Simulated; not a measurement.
Consider C (space group R-3, No. 148; a = 6.3567 Å, c = 3.8730 Å (hexagonal axes); a hypothetical phase, not in the database extracts checked).

(Cell as relaxed with PBE.)

Levels (PAW): PBE (420 eV, no spin-orbit coupling); PBEsol (420 eV, scalar-relativistic without spin-orbit coupling).

Each level relaxes its own structure.

| base | PBE | PBEsol |
|---|---|---|
| volume per atom | 5.65 Å³ | 5.54 Å³ |
| lattice parameter a | 6.357 Å | 6.318 Å |
| band gap | 3.43 eV | 3.33 eV |

One thing is altered: electrons 1.0×10^22 cm⁻³, on a uniform background at fixed cell, with the atoms relaxed again inside it.

```tsv
quantity	PBE	PBEsol
gap between the host's bands	3.26 eV	…
Fermi level relative to the doped band's edge (positive inside the band; to 0.05 eV)	+0.80 eV	…
shift of the gap caused by the change	-0.17 eV	…
gap character	indirect, T → L	…
```

Predict the PBEsol column.


- gap between the host's bands, PBEsol: 3.15 eV
- Fermi level relative to the doped band's edge (positive inside the band; to 0.05 eV), PBEsol: +0.75 eV
- shift of the gap caused by the change, PBEsol: -0.18 eV
- gap character, PBEsol: indirect, T → L

PBE's gap between the host's bands lies 0.11 eV above PBEsol's; the Fermi levels relative to the band edge differ by one rounding step, too little to rank them; the two agree on the gap character. Neither level is exact; PBEsol is the comparison here, not a measurement.

Charged cell with a jellium background: band edges are those of the host's band count, energies are not comparable with the neutral cell, and many-body gap narrowing is missing. Whether these cells are dynamically stable was not tested.
